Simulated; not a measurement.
How a calculation on InN (P6_3mc, 12 atoms in the cell) responds to its settings

```
CELL_PARAMETERS angstrom
      3.53467     0.00000     0.00000
     -1.76734     3.06111     0.00000
      0.00000     0.00000    17.34448
ATOMIC_POSITIONS crystal
  In 0.00000 0.00000 0.00000
  In 0.00000 0.00000 0.50000
  In 0.66667 0.33333 0.83325
  In 0.33333 0.66667 0.33325
  In 0.66667 0.33333 0.16650
  In 0.33333 0.66667 0.66650
  N  0.00000 0.00000 0.87460
  N  0.00000 0.00000 0.37460
  N  0.66667 0.33333 0.70785
  N  0.33333 0.66667 0.20785
  N  0.66667 0.33333 0.04150
  N  0.33333 0.66667 0.54150
```

Base run A: PBE, PAW files run with an electronic-structure code, self-consistent single point.

Its settings: kpoints.mp_grid.grid = 6 6 1; hamiltonian.xc = pbe; hamiltonian.pseudopotentials = {kind: paw} (the program's default PAW files); scf.occupations.method = methfessel_paxton; scf.occupations.width = 0.2 eV.

The starting cell was generated: these elements placed on a structure prototype, without a prior relaxation; it need not be a known phase or ordering of this composition. Its lattice was rescaled by a random factor within 2.5 % of one. In the base run, with a pressure of about 4 GPa the cell is away from its equilibrium volume at this level. The program's pressure includes its estimate of the finite-basis (Pulay) stress. The run gives no clean gap (levels at the Fermi energy touch, overlap or are partly filled at this smearing), which alone does not show that the compound is a metal. Without a gap this mesh is coarse (it stands for a supercell whose shortest vector is 17 Å).

ΔF is the free energy per atom less that of run A. 

Run A gave: pressure (GPa) 3.70; largest force (eV/Å) 0.092; iterations 8.

Runs:
- B: scf.mixing.algorithm, scf.mixing.beta = anderson, 0.02
- C: scf.mixing.algorithm, scf.mixing.beta = anderson, 0.05
- D: scf.mixing.algorithm, scf.mixing.beta = anderson, 0.1
- E: scf.mixing.algorithm, scf.mixing.beta = anderson, 0.2
- F: scf.mixing.algorithm, scf.mixing.beta = anderson, 0.3
- G: scf.mixing.algorithm, scf.mixing.beta = anderson, 0.5
- H: scf.mixing.algorithm, scf.mixing.beta = anderson, 0.7
- I: scf.mixing.algorithm, scf.mixing.beta = anderson, 0.9
- J: scf.mixing.algorithm, scf.mixing.beta = anderson, 1

Problem. Which runs reach the base run's state, and which is quickest in iterations?

Solution. Runs B, C, D, E, F, G, H, I, J ended on the same solution as A (within 1 meV/atom). The fewest iterations to that state were 8 (A); the most were 21.

```csv
run,ΔF (meV/atom),pressure (GPa),largest force (eV/Å),iterations
A,0.00,3.70,0.092,8
B,0.00,3.70,0.092,21
C,0.00,3.70,0.092,18
D,0.00,3.70,0.092,16
E,0.00,3.70,0.092,13
F,0.00,3.70,0.092,12
G,0.00,3.70,0.092,13
H,0.00,3.70,0.092,12
I,0.00,3.70,0.092,12
J,0.00,3.70,0.092,11
```

Keys are those of the program.
